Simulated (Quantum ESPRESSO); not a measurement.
# Sensitivity of a calculation on MgSc (Pm-3m, 2 atoms in the cell) to its settings

```yaml
crystal:
  lattice:
    - [3.59645, 0.00000, 0.00000]
    - [0.00000, 3.59645, 0.00000]
    - [0.00000, 0.00000, 3.59645]
  atoms:
    - { symbol: Mg, position: [0.00000, 0.00000, 0.00000] }
    - { symbol: Sc, position: [0.50000, 0.50000, 0.50000] }
```

Base run A: LDA (PW92), PseudoDojo standard norm-conserving (LDA) pseudopotentials in Quantum ESPRESSO, self-consistent single point.

Its settings: ecutwfc = 85 Ry; occupations = smearing; smearing = cold; degauss = 0.0147 Ry; potentials = {Mg: Mg.upf, Sc: Sc.upf}; K_POINTS = automatic 6 6 6 0 0 0; conv_thr = 1e-10 Ry.

The starting cell comes from a database of computed structures (which also holds hypothetical and non-ambient phases and stackings), without a prior relaxation at this level. In the base run, with a pressure of about -3 GPa the cell is away from its equilibrium volume at this level.

ΔF is the free energy per atom less that of run A. A dash stands where there is no value to compare (another energy zero or no entropy term, no result, no spin, no clean gap, or a mesh too coarse for one). Total energies depend on the potentials, the functional and any Hubbard or dispersion term, so they are compared only between runs that share all of them.

| run | change | ΔF (meV/atom) | pressure (GPa) | k-points |
|---|---|---|---|---|
| A | base | 0.00 | -3.38 | 20 |
| B | degauss: 0.0147 Ry → 0.000734986 Ry | 0.37 | -3.43 | 20 |
| C | lattice scaled by 0.985; ecutwfc: 85 Ry → 51 Ry | 1588.9 | -68.48 | 20 |
| D | degauss: 0.0147 Ry → 0.02205 Ry; K_POINTS: automatic 6 6 6 0 0 0 → automatic 4 4 4 0 0 0 | 47.5 | -3.20 | 10 |
| E | K_POINTS: automatic 6 6 6 0 0 0 → automatic 18 18 18 0 0 0 | 3.8 | -3.42 | 220 |
| F | input_dft: default → vdw-df-cx; potentials: PseudoDojo standard norm-conserving (PBE) [vdW-DF-cx] | – | -0.76 | 20 |
| G | nosym: default → true | 0.00 | -3.38 | 112 |
| H | ecutrho: default → 1360 Ry | 0.01 | -3.38 | 20 |
| I | mixing_beta: default → 0.2; mixing_mode: default → plain | 0.00 | -3.38 | 20 |
| J | diagonalization: default → paro | 0.00 | -3.38 | 20 |

Run B against A: The free energy hardly moves (within 1 meV/atom) and the pressure hardly changes (-3.38 to -3.43 GPa). This holds for the 6 × 6 × 6 mesh only and doesn't show that the smearing is converged: the denser mesh of run E alone moves the free energy by 3.8 meV/atom.

Run F against A: The pressure goes from -3.38 to -0.76 GPa.

Run C against A: The free energy rises by 1.59 eV/atom and the pressure goes from -3.38 to -68.48 GPa. This is an artefact of the cutoff, which is too low for these potentials at 51 Ry: compressing the cell alone would raise the pressure.
